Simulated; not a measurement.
Troubleshooting the program: a failed run on Cs (Pm-3n, 8 atoms in the cell). The aim is a self-consistent single point with DFT, PBEsol, plane waves, default PAW files made with PBE.

Cell that was meant: a = 9.4305 Å, b = 9.4305 Å, c = 9.4305 Å, α = 90.00°, β = 90.00°, γ = 90.00°.

Part of the input:

```yaml
    - [0.000000, 9.430528, 0.000000]
    - [0.000000, 0.000000, 9.430528]
  atoms:
    - { symbol: Cs2+, position: [0.250000, 0.000000, 0.500000] }
    - { symbol: Cs, position: [0.750000, 0.000000, 0.500000] }
    - { symbol: Cs, position: [0.000000, 0.500000, 0.250000] }
    - { symbol: Cs, position: [0.000000, 0.500000, 0.750000] }
```

Log, with long lists cut:

```
Error: YAML parse error: error: line 7 column 17: `Cs2+` is not an element symbol (H … Og, case-exact)
 --> <input>:7:17
  |
5 |     - [0.000000, 0.000000, 9.430528]
6 |   atoms:
7 |     - { symbol: Cs2+, position: [0.250000, 0.000000, 0.500000] }
  |                 ^ `Cs2+` is not an element symbol (H … Og, case-exact)
8 |     - { symbol: Cs, position: [0.750000, 0.000000, 0.500000] }
9 |     - { symbol: Cs, position: [0.000000, 0.500000, 0.250000] }
  |
```

Problem. From the messages shown, name the fault and mend the input.

Solution. The fault is a mistyped element symbol. The symbol names no element. To fix it, correct the symbol. The program stopped before any SCF iteration.

An input that runs soundly differs in these lines (not the only fix; some lines may just follow from the change or write a value another way):
```diff
-    - { symbol: Cs2+, position: [0.250000, 0.000000, 0.500000] }
+    - { symbol: Cs, position: [0.250000, 0.000000, 0.500000] }
```

With that input, the run converged in 7 iterations: free energy E − TS (on the zero of these files) -44686.2646 eV; Fermi level (on the code's own zero) 2.59 eV; pressure 0.10 GPa (DFT, PBEsol, plane waves, default PAW files made with PBE).

On the sound input: the starting cell was generated: these elements placed on a structure prototype, without a prior relaxation; it need not be a known phase or ordering of this composition. Its lattice was rescaled by a random factor within 2.5 % of one. The program's pressure includes its estimate of the finite-basis (Pulay) stress.
